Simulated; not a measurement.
# alpha quartz: the defect Ti on the Si site (Ti_Si)

The numbers are results of PBE, PAW (plane waves to 420 eV), not measurements. Cell: 243 sites, 3×3×3 repeats of a cell of 9 atoms; final energies on a Γ-point mesh. Site at the start: the Si site. Finite-size correction: monopole term and site-potential alignment. Dielectric constants: PBE linear response of the host. Host gap at this level: 5.68 eV. A cell of this size leaves errors of a few tenths of an eV. Levels are measured in PBE's own, too narrow, gap. Spin–orbit coupling is left out, and no Hubbard U is applied to the open shells. Each state is the lowest found from its start.

Formation energies E_f are given with the Fermi level at the valence-band maximum. Chemical conditions: O-rich (Δμ(Si) = -8.33 eV, Δμ(Ti) = -9.15 eV, bounded by anatase TiO2; only phases computed here count, gases as isolated molecules at 0 K); Si-rich (Δμ(Si) = 0.00 eV, Δμ(Ti) = -1.70 eV, bounded by TiSi2 (Cmcm); only phases computed here count, gases as isolated molecules at 0 K). Reference phases: Si: silicon, Ti: hcp Ti.

Charges with a result: +1, 0, −1. Others weren't obtained, and one of them could lie lower, also by skipping a charge.

```tsv
charge	moment (μB)	point group	largest move off a lattice site (Å)	image correction with alignment (eV)	E_f, O-rich (eV)	E_f, Si-rich (eV)
+1*	quenched	–	0.24	–	–	–
0	not spin-polarised	C2	0.25	0.00	0.33	1.21
−1	1.0	C2	0.46	0.24	5.75	6.62
```

* At this level the carrier isn't localised at the defect: at charge +1 holes occupy the valence band. Such a state is shallow or no state of the defect, and this cell gives it no level.

Point groups are those of the whole cell at tolerances of 0.03 and 0.1 Å ("near" where only the looser one holds); none is given for unsettled states.

Starting moments that weren't kept: charge +1 began with 1 μB and ended with 0.0.

Transition levels above the valence-band maximum: ε(0/−1) = 5.41 eV. On the lower envelope of the bound states, inside the gap: (0/−1) at 5.41 eV.

Flagged in the runs: a host whose relaxation on this sampling wasn't shown to rest, a strain field that reaches the edge of the cell, zone-centre sampling.

All states together cost roughly 3 core-hours.
